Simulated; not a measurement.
A calculation on LaBr₃ (P6₃/m, No. 176) returned lattice constant a 7.937 Å, lattice parameter c 4.492 Å.

**Question.** Which level of theory produced these numbers?
A. HSE06
B. r²SCAN-D4
C. r²SCAN
D. PBE-D3(BJ)

**Answer.** D, PBE-D3(BJ)

The others give: r²SCAN-D4 7.998 Å, 4.521 Å; HSE06 8.071 Å, 4.505 Å; r²SCAN 8.072 Å, 4.513 Å.

Unless a cell is named, each level is at its own relaxed cell (HSE06 31.77, PBE-D3(BJ) 30.63, r²SCAN 31.84, r²SCAN-D4 31.30 Å³/atom).

The program's density-functional and Hartree–Fock values are scalar-relativistic unless marked +SOC, with PAW data made under PBE.
